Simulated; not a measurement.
## Co, pressure series

The reference is Co in the hcp (Mg type) structure (space group P6_3/mmc, No. 194; ferromagnetic).

```
CELL_PARAMETERS angstrom
      2.45727     0.00000     0.00000
     -1.22864     2.12806     0.00000
      0.00000     0.00000     3.96861
ATOMIC_POSITIONS crystal
  Co 0.66667 0.33333 0.25000
  Co 0.33333 0.66667 0.75000
```

Cell and atoms are relaxed at each pressure.

The values are results of PBEsol/PAW, spin-orbit coupling left out, not measurements.

Notes on the quantities. enthalpy: H = E + PV relative to the base's energy.

```json
[
 {"case": "base", "enthalpy": "–", "lattice parameter a": "245.7 pm"},
 {"case": "pressure −2 GPa", "enthalpy": "-0.13 eV/atom", "lattice parameter a": "246.4 pm"},
 {"case": "pressure −1 GPa", "enthalpy": "-0.06 eV/atom", "lattice parameter a": "246.1 pm"},
 {"case": "pressure 0.3 GPa", "enthalpy": "+0.02 eV/atom", "lattice parameter a": "245.6 pm"},
 {"case": "pressure 0.7 GPa", "enthalpy": "+0.05 eV/atom", "lattice parameter a": "245.5 pm"},
 {"case": "pressure 1.5 GPa", "enthalpy": "+0.10 eV/atom", "lattice parameter a": "245.2 pm"},
 {"case": "pressure 3 GPa", "enthalpy": "+0.19 eV/atom", "lattice parameter a": "244.8 pm"},
 {"case": "pressure 5 GPa", "enthalpy": "+0.32 eV/atom", "lattice parameter a": "244.1 pm"},
 {"case": "pressure 7.5 GPa", "enthalpy": "+0.48 eV/atom", "lattice parameter a": "243.4 pm"},
 {"case": "pressure 10 GPa", "enthalpy": "+0.64 eV/atom", "lattice parameter a": "242.7 pm"}
]
```

The magnetic state is the one reached from the starting moments; the real material's order can differ, and small cells can't hold many antiferromagnetic ones. Load acts through the strain it causes; cell and atoms are relaxed under it. No phonon test of stability was made. Competing high-pressure phases were not computed. The base started in P-3m1 and relaxed to P6_3/mmc at this level.
